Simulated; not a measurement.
Consider As in the A7 type structure (space group R-3m, No. 166; a = 3.7611 Å, c = 10.7335 Å (hexagonal axes); layered).

The other end (x = 1) is Sb (space group R-3m, No. 166; layered): 30.67 Å³/atom, gap zero.

Level of theory: Kohn–Sham DFT with the r2SCAN+rVV10 functional, run with PAW and 500 eV plane waves, no spin-orbit coupling.

Before the change:

| Quantity | Value |
|---|---|
| Shortest interatomic distance | 251.7 pm |
| Band gap | zero |

It is then changed as follows: a fraction x = 0.5 of the As sites is given to Sb, ordered in a cell of 8 atoms (starting symmetry Pm) and fully relaxed.

Starting cell:

```
CELL_PARAMETERS angstrom
     -1.99825    -3.46106     0.00000
     -1.99825     1.15369     3.80181
     -7.99298     4.61475    -7.60362
ATOMIC_POSITIONS crystal
  Sb 0.00000 0.45200 0.88700
  As 0.50000 0.95200 0.63700
  Sb 0.00000 0.45200 0.38700
  Sb 0.50000 0.95200 0.13700
  As 0.00000 0.54800 0.61300
  As 0.50000 0.04800 0.36300
  As 0.00000 0.54800 0.11300
  Sb 0.50000 0.04800 0.86300
```

Q: What happens to the mixing energy, deviation of the volume from the linear, shortest interatomic distance and band gap?

A: The mixing energy is +0.03 eV/atom (to 0.01 eV only: unlike meshes or grids); the deviation of the volume from the linear (Vegard-type) interpolation comes out as +0.8 %; the shortest interatomic distance goes up by 6.23 pm to 258.0 pm; the band gap remains zero.

Each cell is one ordered arrangement of few atoms, which overstates ordering effects compared with a random alloy. Spin-orbit coupling, missing from the scalar runs, can matter with Sb. Whether these cells are dynamically stable was not tested. All final runs are without spin polarisation. The zero or small gap of SbAs can change with the level of theory.
